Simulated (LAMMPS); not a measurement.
Molecular dynamics of Ta (bcc), solid and liquid side by side in a cell of 2254 atoms at 0 GPa.

Computed with classical MD, pair style eam/alloy, file CuTa.eam.alloy (LAMMPS).

Starting crystal:

```
Ta
1.0
    3.30000     0.00000     0.00000
    0.00000     3.30000     0.00000
    0.00000     0.00000     3.30000
Ta
2
Cartesian
  0.00000   0.00000   0.00000
  1.65000   1.65000   1.65000
```

Question: Predict the volume change on melting, the volume of the solid at the melting point, the enthalpy of fusion.

Answer: volume change on melting: 2.7 %; volume of the solid at the melting point: 18.98 Å³/atom; enthalpy of fusion: 0.28 eV/atom.
